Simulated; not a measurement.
A 95-atom cell of O vacancy + Sc on the Zr site + Sc on the Zr site in tetragonal ZrO2, charge +1, off equilibrium (a step of a relaxation). Computed with PBE, PAW (plane waves to 420 eV). 2×2×2 shifted k-points, spin-polarised from a moment of 1 μB. The relaxation began from the geometry relaxed at the charge before, with small random moves.

```
95
Lattice="7.242 7.242 0.000 -7.242 7.242 0.000 0.000 0.000 10.566" Properties=species:S:1:pos:R:3 pbc="T T T"
Sc     0.061    -0.419     0.029
Zr    -2.047     1.697     2.658
Zr     1.878     1.695     2.757
Sc     0.168     3.818    -0.301
O     -0.107     1.644     3.425
O     -1.753     3.416     1.532
O     -1.896     3.517     4.214
O      1.670     3.341     1.459
O      1.712     3.514     4.143
O      0.064     5.367     0.939
O     -0.076     5.269     3.572
Zr    -0.151     0.111     5.146
Zr    -1.586     1.924     7.965
Zr     1.929     2.080     7.892
Zr    -0.103     3.748     5.242
O      0.107     1.882     6.246
O      0.209     1.976     8.978
O     -1.771     3.629     6.832
O     -1.712     3.650     9.429
O      1.775     3.840     6.767
O      2.067     3.787     9.399
O     -0.200     5.533     6.204
O      0.134     5.453     8.868
Zr    -3.451     3.469    -0.044
Zr    -5.555     5.290     2.644
Zr    -1.885     5.214     2.576
Zr    -3.502     7.094    -0.066
O     -3.630     5.288     0.980
O     -3.690     5.278     3.566
O     -5.751     7.171     1.693
O     -5.402     7.364     4.391
O     -1.806     7.048     1.595
O     -1.891     7.210     4.253
O     -3.684     8.801     1.165
O     -3.577     9.109     3.802
Zr    -3.733     3.727     5.241
Zr    -5.346     5.568     7.965
Zr    -1.710     5.469     7.865
Zr    -3.614     7.465     5.458
O     -3.576     5.503     6.250
O     -3.516     5.442     8.897
O     -5.152     7.402     7.088
O     -5.391     6.988     9.683
O     -1.852     7.370     6.930
O     -1.701     7.205     9.524
O     -3.517     9.327     6.413
O     -3.607     8.955     9.061
Zr     3.675     3.393     0.142
Zr     1.665     5.225     2.480
Zr     5.340     5.374     2.684
Zr     3.860     7.169    -0.097
O      3.554     5.366     0.967
O      3.422     5.421     3.615
O      1.631     7.176     1.703
O      1.633     7.322     4.322
O      5.509     7.216     1.528
O      5.248     7.252     4.198
O      3.624     8.952     1.011
O      3.417     9.056     3.675
Zr     3.475     3.783     5.213
Zr     2.050     5.547     7.968
Zr     5.610     5.690     7.865
Zr     3.440     7.362     5.278
O      3.670     5.544     6.315
O      3.862     5.619     8.913
O      1.793     7.298     6.923
O      1.949     7.195     9.603
O      5.481     7.436     6.788
O      5.668     7.314     9.438
O      3.456     9.146     6.267
O      3.781     9.013     8.920
Zr     0.120     7.199    -0.003
Zr    -1.866     8.807     2.629
Zr     1.604     8.946     2.699
Zr     0.178    10.709    -0.034
O     -0.114     8.986     1.102
O     -0.169     9.122     3.756
O     -2.164    10.728     1.894
O     -1.855    11.214     4.480
O      1.757    10.732     1.614
O      1.667    10.953     4.287
O     -0.158    12.380     1.128
O     -0.057    12.834     3.712
Zr    -0.136     7.404     5.345
Zr    -1.729     9.163     8.050
Zr     1.935     9.164     7.899
Zr    -0.059    11.017     5.439
O     -0.001     9.155     6.384
O      0.129     9.015     8.992
O     -1.570    11.015     7.141
O     -1.772    10.603     9.776
O      1.806    10.978     6.918
O      1.972    10.745     9.532
O      0.111    12.904     6.371
O      0.063    12.510     9.037
```

Task: Which atoms (counted from 1) feel the largest forces, and how much energy is released by the end of this relaxation?

Result: 
| atom | Fx | Fy | Fz | size (eV/Å) |
|---|---|---|---|---|
| O59 | 0.37 | -0.05 | -0.02 | 0.37 |
| Sc4 | 0.18 | -0.22 | -0.11 | 0.31 |
| Zr72 | 0.20 | -0.22 | 0.05 | 0.30 |
| Zr48 | -0.16 | 0.22 | 0.11 | 0.30 |
| Zr2 | -0.23 | 0.14 | 0.11 | 0.29 |
| O58 | 0.07 | -0.27 | 0.05 | 0.28 |
Relaxation lowers the energy by 0.19 eV.
